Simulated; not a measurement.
```xyz
2
Lattice="2.5549 0.0000 0.0000 1.2774 2.2126 0.0000 1.2774 -0.7375 2.0481" Properties=species:S:1:pos:R:3 pbc="T T T"
C      0.0000     0.0000    -0.0009
C      2.5549     0.0000     1.5370
```

No spin polarisation.

Method: plane-wave PAW DFT at the PBEsol level (unnamed code 420 eV), spin-orbit coupling left out. Settings: 16×16×16 k-points, 0.05 eV Fermi–Dirac smearing.

**Question.** Predict the pressure (mean of the normal stresses, compression positive).

**Answer.** -13.15 GPa.

**Question.** Estimate the space group.

**Answer.** R-3m (No. 166).

The cells carry an imposed strain or load. No phonon test of stability was made. The cell was made from C in the diamond structure (space group Fd-3m, No. 227) by this change: biaxial strain +1.67 %, plane normal [111], relaxed out of plane.
